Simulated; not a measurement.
## CuI: strain tensor (xx, yy, zz, yz, xz, xy) = (+0.37, +0.50, −2.63, +0.94, +0.62, +0.41) %

Consider CuI in the zinc blende structure (space group F-43m, No. 216; a = 6.078 Å). Axes: x, y, z lie along the cube axes.

It is then changed as follows: the symmetric strain tensor [0.0037 0.0041 0.0062; 0.0041 0.0050 0.0094; 0.0062 0.0094 -0.0263]; the atoms relax in the strained cell.

The values are results of PBE, no SOC, earlier PAW set, not measurements. Settings: 9×9×9 k-points, 0.05 eV Fermi–Dirac smearing.

- Volume per atom: 27.56 Å³ (base 28.06 Å³)
- Space group: P1 (No. 1) (base F-43m (No. 216))
- Energy relative to the base (free energy F): +3.2 meV/atom
- Pressure (mean of the normal stresses, compression positive): 0.72 GPa (base 0.00 GPa)
- Band gap: 1.11 eV (base 1.10 eV)
- Gap character: direct at Γ (base direct at Γ)
- Valence-band top at Γ (three highest levels, from the VBM): 0.00, -0.05, -0.07 eV (base 0.00, 0.00, 0.00 eV)
- Valley order (the lowest conduction-band minima on the path, energy above the VBM, named in the base's zone): Γ 1.11 eV; L along [11-1] 2.04 eV; L along [1-11] 2.06 eV; L along [1-1-1] 2.10 eV (base Γ 1.10 eV; L along ⟨111⟩ 2.13 eV)
- Stress (xx, yy, zz, yz, xz, xy; compression positive): (0.56, 0.54, 1.07, -0.42, -0.28, -0.18) GPa

Final structure:

```yaml
crystal:
  lattice:
    - [0.03115, 3.08267, 2.98755]
    - [3.06884, 0.04103, 2.97767]
    - [3.06261, 3.06656, 0.04726]
  atoms:
    - { symbol: I, position: [0.75013, 0.75162, 0.75260] }
    - { symbol: Cu, position: [0.99987, 0.99838, 0.99740] }
```

Cost of the whole job for the changed cell (relaxation, final SCF and bands): very roughly 100 core-seconds.

With I present, leaving out spin-orbit coupling can change the band edges. Stability against distortions was not tested. All final runs are without spin polarisation. Labels are those of the standard path for the cell's own space group.
